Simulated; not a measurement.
Point defect Ru vacancy + Ru vacancy + Ru on the Al site in RuAl (Pm-3m)

Method: PBE, PAW (plane waves to 420 eV). Cell and caveats: 54-site cell; 4×4×4 shifted k-points; start: the Ru site; Ru 3.00 Å away; Al 2.60 Å away; not converged in cell size; the relaxation kept the symmetry of the starting site; relaxed from one start, so a lower configuration may exist.

Neighbours after relaxation, in Å: of the emptied site: Ru 2.34, then seven Al from 2.60 on; of the emptied site: Al 2.54, Al 2.57, Al 2.57, Al 2.59, Al 2.62, Al 2.63, Al 2.63, Al 2.63 (the shell may go on); of the Ru atom: Ru 2.49, Ru 2.49, Ru 2.51, Ru 2.69, Ru 2.72, Ru 2.72, Ru 2.72.

Formation energies E_f are those of the neutral cell. Chemical conditions: Al-rich (Δμ(Al) = -0.84 eV, Δμ(Ru) = -0.44 eV, bounded by Al3Ru2 (I4/mmm); only phases computed here count, gases as isolated molecules at 0 K); Ru-rich (Δμ(Al) = -1.28 eV, Δμ(Ru) = 0.00 eV; only phases computed here count, gases as isolated molecules at 0 K). Reference phases: Al: fcc Al, Ru: hcp Ru.

| charge | moment (μB) | point group | largest move off a lattice site (Å) | E_f, Al-rich (eV) | E_f, Ru-rich (eV) |
|---|---|---|---|---|---|
| 0 | not spin-polarised | Cs | 0.26 | 3.38 | 3.38 |

Point groups are those of the whole cell at tolerances of 0.03 and 0.1 Å ("near" where only the looser one holds); none is given for unsettled states.

All states together cost roughly 70 core-minutes.
